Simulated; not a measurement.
A 63-atom cell of In vacancy + As on the In site in zinc-blende InAs, charge 0, off equilibrium (a step of a relaxation). These are PBE, PAW (plane waves to 420 eV) values and carry that method's errors. 2×2×2 shifted k-points, spin-polarised from a moment of 1 μB. The relaxation began from host sites, with small random moves.

```
63
Lattice="12.371 0.000 0.000 0.000 0.000 -12.371 0.000 12.371 0.000" Properties=species:S:1:pos:R:3 pbc="T T T"
As    -0.065     3.080    -3.074
In     3.056     3.023     0.035
In     3.054    -0.022    -3.058
As     1.505     4.615    -1.582
As     1.500     1.597    -4.615
As     4.627     1.538    -1.569
As     4.643     4.636    -4.630
In    -0.032     6.196     0.023
In     0.023     9.290    -3.078
In     3.072     9.310    -0.029
In     3.103     6.205    -3.124
As     1.507    10.850    -1.520
As     1.547     7.727    -4.649
As     4.640     7.720    -1.541
As     4.639    10.839    -4.650
In    -0.035    -0.011    -6.200
In     0.033     3.063    -9.315
In     3.105     3.117    -6.202
In     3.063     0.035    -9.309
As     1.543     4.638    -7.732
As     1.497     1.506   -10.894
As     4.639     1.539    -7.725
As     4.628     4.644   -10.833
In     0.028     6.192    -6.191
In    -0.042     9.303    -9.305
In     3.092     9.282    -6.184
In     3.091     6.186    -9.274
As     1.554    10.822    -7.728
As     1.560     7.737   -10.824
As     4.642     7.731    -7.730
As     4.636    10.818   -10.817
In     6.178    -0.003     0.005
In     6.191     3.074    -3.094
In     9.279     3.088    -0.040
In     9.309     0.030    -3.070
As     7.702     4.654    -1.552
As     7.735     1.529    -4.635
As    10.972     1.541    -1.508
As    10.874     4.619    -4.604
In     6.186     6.187     0.008
In     6.177     9.282    -3.094
In     9.310     9.295     0.039
In     9.276     6.189    -3.058
As     7.737    10.817    -1.539
As     7.737     7.726    -4.644
As    10.826     7.734    -1.553
As    10.818    10.817    -4.631
In     6.198     0.004    -6.187
In     6.178     3.084    -9.283
In     9.277     3.054    -6.178
In     9.313    -0.033    -9.304
As     7.741     4.641    -7.725
As     7.737     1.539   -10.825
As    10.819     1.557    -7.736
As    10.811     4.617   -10.830
In     6.185     6.186    -6.188
In     6.192     9.279    -9.282
In     9.280     9.284    -6.193
In     9.288     6.189    -9.286
As     7.728    10.826    -7.733
As     7.726     7.727   -10.821
As    10.819     7.717    -7.717
As    10.876    10.877   -10.877
```

Problem. Which atoms (counted from 1) feel the largest forces, and how much energy is released by the end of this relaxation?

Solution. 
```csv
atom,Fx,Fy,Fz,size (eV/Å)
As38,0.60,-0.04,-0.09,0.61
As21,-0.31,-0.42,-0.01,0.52
As4,-0.22,-0.33,-0.26,0.47
As5,-0.28,0.21,0.30,0.46
As12,-0.22,0.19,0.22,0.36
As63,0.21,0.18,-0.22,0.36
```
Relaxation lowers the energy by 0.42 eV.
